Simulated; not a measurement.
**ZrAl3 (I4/mmm, No. 139)**

Computed with PBE (plane waves, PAW).

Settings: plane-wave cutoff 520 eV, scalar-relativistic PAW data made under PBE.

Cell: relaxed at this level.

- volume per atom = 17.47 Å³/atom
- equilibrium lattice constant a = 4.016 Å
- lattice parameter c = 17.324 Å

Note: the bulk modulus comes from volumes at which shape and atoms were relaxed.

The computed numbers hold no vibrational or temperature effects.
